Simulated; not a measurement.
Reference: GaN (F-43m), PBEsol, rigid bands (plane waves, PAW, scalar-relativistic); axes and stresses refer to this cell.

```
CELL_PARAMETERS angstrom
      0.00000     2.24907     2.24907
      2.24907     0.00000     2.24907
      2.24907     2.24907     0.00000
ATOMIC_POSITIONS crystal
  Ga 0.00000 0.00000 0.00000
  N  0.75000 0.75000 0.75000
```

The electron conductivity mass comes out as 0.167 mₑ and the Seebeck coefficient, p-type 1e19 cm⁻³ is 433 μV/K. The hole conductivity mass is 0.93 mₑ.

Question: After one change the values are electron conductivity mass 0.20 mₑ; Seebeck coefficient, p-type 1e19 cm⁻³ 429 μV/K; hole conductivity mass 0.91 mₑ. What was changed between the two runs?
A. hydrostatic pressure 5 GPa
B. hydrostatic pressure 15 GPa
C. hydrostatic pressure -2 GPa

Answer: B, hydrostatic pressure 15 GPa

Masses are for dilute carriers at 300 K, harmonic means over directions unless an axis is named. Seebeck coefficients are for the stated density at 300 K, with one relaxation time for all states and whether or not that doping can be reached. Spin-orbit coupling is left out unless a row names it. Stresses and pressures are the targets of the relaxation.  The structure type is held under load, also where the real crystal would transform.

GaN (F-43m) is not the form stable at room temperature and pressure; it is a metastable, high-pressure, high- or low-temperature or hypothetical form.
